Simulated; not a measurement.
Impurities on the O site of wurtzite BeO. The host's PBE gap is 7.45 eV. Formation energies aren't given; "not settled" means that the potential alignment of the −1 state is too doubtful to place the levels.

The numbers are results of PBE, PAW (plane waves to 420 eV), not measurements. Set-up: 96-site cell; 2×2×2 shifted k-points; charged states image-corrected; corrections pass 1 eV, so highly charged states may be off by several tenths; flagged in the runs: for some of the defects a doubtful potential alignment, a host whose relaxation on this sampling wasn't shown to rest, a strain field that reaches the edge of the cell.

```json
[
 {"impurity": "C", "neighbours in the neutral state (Å)": "Be 1.76, Be 1.77, Be 1.77, Be 1.79", "moment (μB)": "2.0", "E_f of the neutral state (eV; limit and bounding phases)": "–", "levels above the VBM (eV)": "(+1/0) 1.77; (0/−1) 3.01; (−1/−2) 3.76"},
 {"impurity": "N", "neighbours in the neutral state (Å)": "Be 1.65, Be 1.65, Be 1.65, Be 1.91", "moment (μB)": "1.0", "E_f of the neutral state (eV; limit and bounding phases)": "–", "levels above the VBM (eV)": "(+1/0) 0.30; (0/−1) 1.52"},
 {"impurity": "Cl", "neighbours in the neutral state (Å)": "Be 1.98, Be 1.99, Be 2.01, Be 2.20", "moment (μB)": "1.0", "E_f of the neutral state (eV; limit and bounding phases)": "–", "levels above the VBM (eV)": "not settled"},
 {"impurity": "H", "neighbours in the neutral state (Å)": "Be 1.47, Be 1.52, Be 2.08, Be 2.08, O 2.32", "moment (μB)": "1.0", "E_f of the neutral state (eV; limit and bounding phases)": "–", "levels above the VBM (eV)": "(+1/−1) 5.78"},
 {"impurity": "S", "neighbours in the neutral state (Å)": "Be 1.92, Be 1.92, Be 1.93, Be 1.95", "moment (μB)": "not spin-polarised", "E_f of the neutral state (eV; limit and bounding phases)": "–", "levels above the VBM (eV)": "(+1/0) 0.52"},
 {"impurity": "F", "neighbours in the neutral state (Å)": "Be 1.61, Be 1.66, Be 1.82", "moment (μB)": "1.0", "E_f of the neutral state (eV; limit and bounding phases)": "–", "levels above the VBM (eV)": "(+1/−1) 6.33"}
]
```

Deep levels: C, N, H, S, F. Shallow donors: none. Shallow acceptors: none. No level in the gap: none. Not decided here: Cl.
